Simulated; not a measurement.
Output of an unnamed-code run (abridged):

```
WARN the atoms were moved onto the symmetric positions of the space group found under crystal.symmetry.tolerance 1.0e-5 (fractional …
WARN dft: RAYON_NUM_THREADS=1 ignored (pool sized by the plan → 1); use --threads N
Pseudopotentials: kind: paw
Pseudopotential: Ti, paw, valence charge 12
Pseudopotential: Si, paw, valence charge 4
Pseudopotential: C, paw, valence charge 4
Crystal: 12 atoms, lattice volume = 152.260 Å³
Basis set: ecut = 420 eV, 2953 PW (Γ), exchange–correlation on 48×48×250 points (8 copies of the dense FFT grid, shifted against one another)
Bands: 60, of which v1, the nominal top of the filled ones, is band 48 counted from 1 (47 counted from 0)
Symmetry: 24 space group operations
Space group: P63/mmc (ITA 194), of the structure as read, at distance tolerance 5.3e-5 Å
k-points: 20 of 128
Initial density: superposition of atomic densities (chi_scale 0.1, normalization cell, long waves kept (reshape's long-wave potential 0.56 eV rms))
Initial wavefunctions: pseudopotential atomic-orbital guess
Eigensolver: davidson
Functional: x = pbe(κ = 0.804, μ = 0.2195149727645171), c = pbe(β = 0.06672455060314922)
SCF iter   1: F=—  HF=-17287.963672 eV  |F-HF|=—  |Δ(HF+E_count)|=         —  Δρ=1.01e-1  dr2=2.28e1  ethr=3.10e-3  ⟨swp⟩=5.0  Hψ=3929  notcnv=0
all-band conjugate gradients solve this SCF's bands
preconditioner: auto → Kerker (q_TF=auto, 2.526 Å⁻¹)
SCF iter   2: F=—  HF=-17283.695398 eV  |F-HF|=—  |Δ(HF+E_count)|=    4.27e0  S|Δr|=    0.00e0  Δρ=3.14e-2  dr2=2.50e0  ethr=3.10e-3  ⟨swp⟩=2.8  Hψ=2198  notcnv=0  defer=52
SCF iter   3: F=—  HF=-17283.258466 eV  |F-HF|=—  |Δ(HF+E_count)|=   4.37e-1  S|Δr|=    0.00e0  Δρ=1.29e-2  dr2=4.38e-1  ethr=2.61e-3  ⟨swp⟩=2.3  Hψ=1809  notcnv=0  defer=43
SCF iter   4: F=—  HF=-17283.210714 eV  |F-HF|=—  |Δ(HF+E_count)|=   4.78e-2  S|Δr|=    0.00e0  Δρ=3.62e-3  dr2=2.90e-2  ethr=4.56e-4  ⟨swp⟩=2.4  Hψ=1809  notcnv=0  defer=41
SCF iter   5: F=—  HF=-17283.206621 eV  |F-HF|=—  |Δ(HF+E_count)|=   4.09e-3  S|Δr|=    0.00e0  Δρ=7.44e-4  dr2=1.65e-3  ethr=3.02e-5  ⟨swp⟩=2.0  Hψ=1577  notcnv=0  defer=41
SCF iter   6: F=—  HF=-17283.206428 eV  |F-HF|=—  |Δ(HF+E_count)|=   1.93e-4  S|Δr|=    0.00e0  Δρ=2.45e-4  dr2=2.29e-4  ethr=1.72e-6  ⟨swp⟩=2.1  Hψ=1640  notcnv=0  defer=41
SCF iter   7: F=—  HF=-17283.206418 eV  |F-HF|=—  |Δ(HF+E_count)|=   9.45e-6  S|Δr|=    0.00e0  Δρ=5.98e-5  dr2=1.09e-5  ethr=2.39e-7  ⟨swp⟩=1.8  Hψ=1200  notcnv=0  defer=41
SCF iter   8: F=—  HF=-17283.206225 eV  |F-HF|=—  |Δ(HF+E_count)|=   1.93e-4  S|Δr|=    0.00e0  Δρ=1.81e-5  dr2=7.71e-7  ethr=1.14e-8  ⟨swp⟩=2.1  Hψ=1602  notcnv=0  defer=41
SCF iter   9: F=-17283.206225 eV  HF=-17283.206225 eV  |F-HF|=2.39e-8  |Δ(HF+E_count)|=   8.58e-8  S|Δr|=    0.00e0  Δρ=4.30e-6  dr2=3.63e-8  ethr=1.04e-10  ⟨swp⟩=11.5  Hψ=5201  notcnv=0
SCF 1 converged in 9 iterations: F = -17283.206225 eV  dr2 = 3.63e-8
SCF converged after 9 iterations
Stability not checked (fill_not_monotonic)
Free energy (F): -17283.206225 eV
Harris-Foulkes:  -17283.206225 eV  (|F-HF|=2.39e-8)
Internal energy: -17283.167961 eV  (E = F + TS)
E sigma→0 (E₀):  -17283.196659 eV
Entropy (-TS):   -0.038264 eV (-3.189 meV/atom)
Fermi energy:    12.814932 eV
--- Per-component energies (eV) ---
  E_band       = -855.856399
  E_kinetic    = 2096.064477
  E_local      = -7364.064338  (includes V_loc(G=0)·N_el)
  E_nonlocal   = 495.538620
  E_hartree    = 3092.990523
  E_xc         = -1001.166064
  E_vxc        = -1204.847780  (∫ρ·V_xc dr)
  E_paw        = -7668.132013  (= ΣΔE_a)
  E_vpaw       = -1064.532351  (= ΣTr[D̂ρ^β])
  E_aug_tail   = -0.000299  (compensation charges beyond the density's cutoff)
  E_ewald      = -6934.398867
  E_smearing   = -0.038264  (= −TS)
  E_closure    = 0.000000  (closes the sum)
  Σ components = -17283.206225   (vs F -17283.206225, Δ=0.00e0)
--- Forces (eV/Å), atoms counted from 1 ---
  atom   1  Ti     0.00000000     0.00000000     0.35428285
  atom   2  Ti    -0.00000000    -0.00000000    -0.35428285
  atom   3  Ti    -0.00000000    -0.00000000     0.35428285
  atom   4  Ti     0.00000000     0.00000000    -0.35428285
  atom   5  Ti     0.00000000    -0.00000000    -0.00000000
  atom   6  Ti     0.00000000     0.00000000     0.00000000
  atom   7  Si     0.00000000     0.00000000     0.00000000
  atom   8  Si     0.00000000    -0.00000000    -0.00000000
  atom   9  C     -0.00000000    -0.00000000    -0.04448359
  atom  10  C     -0.00000000     0.00000000     0.04448359
  atom  11  C     -0.00000000     0.00000000    -0.04448359
  atom  12  C     -0.00000000    -0.00000000     0.04448359
  max |Σ_I F_I| component: 4.86e-17 eV/Å
--- Stress (GPa, compression-positive) ---
       -8.712593      -0.000000       0.000000
        0.000000      -8.712593      -0.000000
        0.000000      -0.000000      -9.331142
  P = ⅓ Tr σ = -8.9188 GPa (-89.188 kbar)
  The stress holds the Pulay correction. Without it, at fixed plane waves, as pw.x and ABINIT print it: P = -9.0500 GPa
--- Band table (eV; the first three rows and the last of 20) ---
  k-point 0: bands = ["-44.0881", "-44.0880", "-44.0579", "-44.0577", "-44.0302", "-44.0301", "-20.5599", "-20.5561", "-20.3851", "-20.3774", "-20.1967", "-20.1957", "-20.1957", "-20.1955", "-20.1955", "-20.1927", "-20.1803", "-20.1803", "-20.1800", [...]
  k-point 1: bands = ["-44.0880", "-44.0880", "-44.0578", "-44.0578", "-44.0301", "-44.0301", "-20.5580", "-20.5580", "-20.3812", "-20.3812", "-20.1956", "-20.1956", "-20.1956", "-20.1956", "-20.1946", "-20.1946", "-20.1801", "-20.1801", "-20.1801", [...]
  k-point 2: bands = ["-44.0807", "-44.0806", "-44.0525", "-44.0523", "-44.0267", "-44.0266", "-20.5432", "-20.5397", "-20.3869", "-20.3799", "-20.2449", "-20.2434", "-20.2319", "-20.2309", "-20.2115", "-20.2113", "-20.1903", "-20.1900", "-20.1895", [...]
  k-point 19: bands = ["-44.0224", "-44.0224", "-44.0169", "-44.0169", "-44.0140", "-44.0140", "-20.4925", "-20.4925", "-20.4612", "-20.4612", "-20.4396", "-20.4396", "-20.3866", "-20.3866", "-20.3586", "-20.3586", "-20.3369", "-20.3369", [...]
```

The structure:

```
CELL_PARAMETERS angstrom
      3.12446     0.00000     0.00000
     -1.56223     2.70587     0.00000
      0.00000     0.00000    18.00958
ATOMIC_POSITIONS crystal
  Ti 0.66667 0.33333 0.36492
  Ti 0.33333 0.66667 0.63508
  Ti 0.33333 0.66667 0.86492
  Ti 0.66667 0.33333 0.13508
  Ti 0.00000 0.00000 0.50000
  Ti 0.00000 0.00000 0.00000
  Si 0.00000 0.00000 0.75000
  Si 0.00000 0.00000 0.25000
  C  0.33333 0.66667 0.42751
  C  0.66667 0.33333 0.57249
  C  0.66667 0.33333 0.92751
  C  0.33333 0.66667 0.07249
```

Write an input that gives this output.

Other spellings and defaults could give the same log, and not every line can be read from it. The input that was run (DFT, PBE, plane waves, PAW files):

Unnamed-code input:
```yaml
# Ti3SiC2
crystal:
  lattice:
    - [3.124464, 0.000000, 0.000000]
    - [-1.562232, 2.705865, 0.000000]
    - [0.000000, 0.000000, 18.009583]
  atoms:
    - { symbol: Ti, position_ang: [1.562234, 0.901954, 6.572057] }
    - { symbol: Ti, position_ang: [-0.000002, 1.803911, 11.437526] }
    - { symbol: Ti, position_ang: [-0.000002, 1.803911, 15.576849] }
    - { symbol: Ti, position_ang: [1.562234, 0.901954, 2.432734] }
    - { symbol: Ti, position_ang: [0.000000, 0.000000, 9.004791] }
    - { symbol: Ti, position_ang: [0.000000, 0.000000, 0.000000] }
    - { symbol: Si, position_ang: [0.000000, 0.000000, 13.507187] }
    - { symbol: Si, position_ang: [0.000000, 0.000000, 4.502396] }
    - { symbol: C, position_ang: [-0.000002, 1.803911, 7.699277] }
    - { symbol: C, position_ang: [1.562234, 0.901954, 10.310306] }
    - { symbol: C, position_ang: [1.562234, 0.901954, 16.704068] }
    - { symbol: C, position_ang: [-0.000002, 1.803911, 1.305515] }
basis:
  ecutwfc: 420.0
kpoints:
  mp_grid:
    grid: [8, 8, 2]
hamiltonian:
  xc: pbe
  pseudopotentials:
    paw: { folder: ./paw }
    kind: paw
scf:
  occupations:
    method: methfessel_paxton
    width: 0.272
output:
  forces: true
  eigenvalues: true
  stress: true
```

The starting cell comes from a database of computed structures (which also holds hypothetical and non-ambient phases and stackings), without a prior relaxation at this level. Its lattice was rescaled by a random factor within 2.5 % of one. Spin polarisation is off. With a pressure of about -9 GPa the cell is away from its equilibrium volume at this level. The unnamed code's pressure includes its estimate of the finite-basis (Pulay) stress.

The unnamed code is an electronic-structure program.
